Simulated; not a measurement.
The parent structure is PbTiO3 (space group P4mm, No. 99).

Space group P4mm (No. 99); a = b = 3.8419 Å, c = 4.4871 Å, α = β = γ = 90.00°

| atom | site | symmetry | x | y | z |
|---|---|---|---|---|---|
| Ti | 1b | 4mm | 0.5000 | 0.5000 | 0.4751 |
| Pb | 1a | 4mm | 0.0000 | 0.0000 | 0.0236 |
| O | 1b | 4mm | 0.5000 | 0.5000 | 0.8631 |
| O | 2c | 2mm. | 0.0000 | 0.5000 | 0.3721 |

All numbers come from r2SCAN (plane waves to 500 eV, PAW, no spin-orbit coupling).

Base values:

Smallest direct gap: 3.16 eV
Band gap: 2.15 eV
Gap character: indirect, X → Z
Pressure: -0.01 GPa

Modification: the cell is scaled by 0.9494 in all directions; the atoms relax in the strained cell.

Task: Predict the new smallest direct gap, band gap, gap character, pressure and largest internal atomic displacement.

Result: The smallest direct gap drops by 0.22 eV (3.16 eV → 2.94 eV); the band gap shrinks by 0.42 eV (2.15 eV → 1.73 eV); the gap character is still indirect, X → Z; the pressure (mean of the normal stresses, compression positive) rises by 25.54 GPa, from -0.01 GPa to 25.53 GPa; the largest internal atomic displacement amounts to 0.156 Å.

Spin-orbit coupling, missing from the scalar runs, can matter with Pb. Stability against distortions was not tested. All final runs are without spin polarisation.

The program is a quantum-chemistry and plane-wave code.
